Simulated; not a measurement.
The parent structure is ZrC in the rock salt structure (space group Fm-3m, No. 225; a = 4.709 Å; relaxed with 0.1 eV smearing). Axes: x, y, z lie along the cube axes.

Calculations: PBE, spin-orbit coupling left out.

Before the change:

| Quantity | Value |
|---|---|
| Pressure | 0.0 GPa |
| Shortest interatomic distance | 2.354 Å |

It is then changed as follows: compressive biaxial strain of 2.50 % in the plane normal to [111], as in epitaxy on a mismatched substrate; the out-of-plane cell vector and the atoms relax.

Problem. What does the calculation give for the pressure after the change?

Solution. The pressure (mean of the normal stresses, compression positive) goes from zero to 8.7 GPa.

Problem. What does the calculation give for the out-of-plane strain after the change?

Solution. The out-of-plane strain is +1.43 %.

Problem. Estimate the effect on the shortest interatomic distance.

Solution. The shortest interatomic distance decreases by 0.0276 Å to 2.327 Å.

Whether these cells are dynamically stable was not tested. All final runs are without spin polarisation.
